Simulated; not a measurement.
# CdS: response to strain

Take CdS in the zinc blende structure (space group F-43m, No. 216) as the base.

```xyz
2
Lattice="0.0000 2.9635 2.9635 2.9635 0.0000 2.9635 2.9635 2.9635 0.0000" Properties=species:S:1:pos:R:3 pbc="T T T"
S      4.4453     4.4453     4.4453
Cd     0.0000     0.0000     0.0000
```

Cartesian axes are those of the cell as printed.

Strains are applied to the cell and any free atomic positions relax; under biaxial strain the out-of-plane vector relaxes too.

Level of theory: PBE (PAW, no SOC), earlier PAW set.

Notes on the quantities. energy relative to the base: free energy F.

| variant | band gap | energy relative to the base | ratio −ε⊥/ε∥ |
|---|---|---|---|
| base | 1.04 eV | 0 meV/atom | – |
| biaxial strain −1.57 %, plane normal [001], relaxed out of plane | 1.02 eV | +2.0 meV/atom | (withheld) |
| biaxial strain −0.91 %, plane normal [001], relaxed out of plane | 1.03 eV | (withheld) | 1.40 |
| biaxial strain +3.14 %, plane normal [001], relaxed out of plane | 0.87 eV | +7.1 meV/atom | 1.45 |
| biaxial strain +3.00 %, plane normal [110], relaxed out of plane | 0.81 eV | +12 meV/atom | 0.87 |
| isotropic strain −0.73 % | 1.09 eV | +2.1 meV/atom | – |

Task: What belongs in the blanks?

Result: 
- biaxial strain −1.57 %, plane normal [001], relaxed out of plane, ratio −ε⊥/ε∥: 1.39
- biaxial strain −0.91 %, plane normal [001], relaxed out of plane, energy relative to the base: +0.7 meV/atom

A biaxial case was relaxed in a doubled cell and then solved in the primitive one. No phonon test of stability was made.
